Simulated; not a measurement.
LiCl (Fm-3m), PBEsol, rigid bands run with an electronic-structure code: N_v = 8.81e20 cm⁻³ at 300 K and a hole conductivity mass of 1.67 mₑ.

Task: For 1e17 holes per cm³ at 300 K, place the Fermi level, estimate the Seebeck coefficient of a parabolic band with constant τ, and give mobility and conductivity for τ = 5 fs.

Result: The level lies k_BT ln(N_v/p) = 0.235 eV above the valence-band maximum. S ≈ +(k_B/e)[ln(N_v/p) + 5/2] = 998 μV/K, against 964 μV/K from the full bands (mean over directions). μ = eτ/m = 5.27 cm²/(V·s) and σ = peμ = 0.0844 S/cm. τ is assumed, not computed.

Band transport and this doping are assumed; polarons and phonon drag are left out. Spin-orbit coupling is left out; where it splits the top of the valence band, N_v and the p-type Seebeck coefficient come out somewhat high without it.
